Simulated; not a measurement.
One structure in several materials: (10-10) film, 6 layers, bare, biaxial strain +3.0 %. Model cells with vacuum, each cut from its own PBE crystal and relaxed in the symmetry of the start; in-plane lattice held, smallest surface cell. Spin was allowed only where a name says so.

Candidates: GaN (wurtzite); AlN (wurtzite); BN (wurtzite, the less common polytype); SiC (wurtzite, 2H). Scalar-relativistic, no spin-orbit coupling.

Task: Order them by gap (lowest first) at the level PBE.

Result: GaN (wurtzite) (1.2 eV), SiC (wurtzite, 2H) (1.5 eV), AlN (wurtzite) (2.5 eV), BN (wurtzite, the less common polytype) (3.8 eV)
